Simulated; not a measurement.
Input:

End structure of O on monolayer 1H MoS2, one in a 3x3 cell, started at the site 'bridge S-S (span 3.2 Å)':

```yaml
crystal:
  lattice:
    - [9.55396, 0.00000, 0.00000]
    - [-4.77698, 8.27397, 0.00000]
    - [0.00000, 0.00000, 22.50000]
  atoms:
    - { symbol: Mo, position: [0.11579, 0.22379, 0.49950] }
    - { symbol: Mo, position: [0.11146, 0.55472, 0.50014] }
    - { symbol: Mo, position: [0.11147, 0.88854, 0.50014] }
    - { symbol: Mo, position: [0.44445, 0.22068, 0.50000] }
    - { symbol: Mo, position: [0.44444, 0.55556, 0.50000] }
    - { symbol: Mo, position: [0.44528, 0.88854, 0.50014] }
    - { symbol: Mo, position: [0.77621, 0.22379, 0.49950] }
    - { symbol: Mo, position: [0.77932, 0.55556, 0.50000] }
    - { symbol: Mo, position: [0.77622, 0.88423, 0.49950] }
    - { symbol: S, position: [0.22296, 0.11081, 0.56969] }
    - { symbol: S, position: [0.22296, 0.44395, 0.56969] }
    - { symbol: S, position: [0.22274, 0.77727, 0.56957] }
    - { symbol: S, position: [0.55605, 0.11081, 0.56969] }
    - { symbol: S, position: [0.55607, 0.44393, 0.56933] }
    - { symbol: S, position: [0.55606, 0.77704, 0.56969] }
    - { symbol: S, position: [0.88941, 0.11061, 0.56538] }
    - { symbol: S, position: [0.88919, 0.44395, 0.56969] }
    - { symbol: S, position: [0.88920, 0.77704, 0.56969] }
    - { symbol: S, position: [0.22361, 0.10959, 0.43015] }
    - { symbol: S, position: [0.22361, 0.44582, 0.43015] }
    - { symbol: S, position: [0.22274, 0.77726, 0.43086] }
    - { symbol: S, position: [0.55419, 0.10960, 0.43015] }
    - { symbol: S, position: [0.55607, 0.44394, 0.43079] }
    - { symbol: S, position: [0.55419, 0.77639, 0.43016] }
    - { symbol: S, position: [0.88940, 0.11061, 0.43145] }
    - { symbol: S, position: [0.89041, 0.44582, 0.43015] }
    - { symbol: S, position: [0.89041, 0.77639, 0.43015] }
    - { symbol: O, position: [0.88941, 0.11061, 0.63144] }
```

Slab: 28 atoms; k 2x2x1, smearing 0.01 eV, dipole-corrected; 1 atoms held, the rest relaxed; held to the part of the start's symmetry that mesh and held atoms allow; spin-polarised, no spin-orbit, no U, no dispersion correction. The starting moment vanished. At the end it is bonded to S. In PBE it is, or lies within 0.03 eV of, the lowest of the starts that converged.

A negative adsorption energy means that the adsorbate is more stable on the surface than in its reference.

Problem. Give the adsorption energy against ½ O2(g) at the level PBE run with an electronic-structure code.

Solution. -0.48 eV

Problem. Estimate the change of the step from the bottom to the top vacuum level, against the clean slab that PBE returns for this input.

Solution. 0.49 eV
